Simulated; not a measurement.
Response to strain in YN

Take YN in the rock salt structure (space group Fm-3m, No. 225; a = 4.906 Å) as the base. Axes: x, y, z lie along the cube axes.

Strains are applied to the cell and any free atomic positions relax.

Calculations: PBE, no spin-orbit coupling.

Notes on the quantities. energy relative to the base: free energy F; pressure: mean of the normal stresses, compression positive.

| case | energy relative to the base | smallest direct gap | band gap | pressure |
|---|---|---|---|---|
| base | 0 meV/atom | 0.61 eV | 0.21 eV | 0.00 GPa |
| tensor shear ε_xy = +1.14 % | (withheld) | (withheld) | (withheld) | 0.00 GPa |
| tensor shear ε_xy = +0.57 % | +0.8 meV/atom | 0.58 eV | 0.19 eV | 0.00 GPa |
| tensor shear ε_xy = +2.00 % | +9.2 meV/atom | 0.48 eV | 0.11 eV | 0.02 GPa |
| tensor shear ε_xy = +0.86 % | +1.7 meV/atom | 0.56 eV | 0.17 eV | 0.00 GPa |
| tensor shear ε_xy = +0.29 % | +0.2 meV/atom | 0.59 eV | 0.20 eV | 0.00 GPa |
| tensor shear ε_xy = +1.71 % | +6.7 meV/atom | 0.50 eV | 0.13 eV | 0.01 GPa |
| tensor shear ε_xy = +1.43 % | +4.7 meV/atom | 0.52 eV | 0.14 eV | 0.01 GPa |

Question: Complete the table.

Answer: 
- tensor shear ε_xy = +1.14 %, energy relative to the base: +3.0 meV/atom
- tensor shear ε_xy = +1.14 %, smallest direct gap: 0.54 eV
- tensor shear ε_xy = +1.14 %, band gap: 0.16 eV

No phonon test of stability was made. The zero or small gap of YN can change with the level of theory.
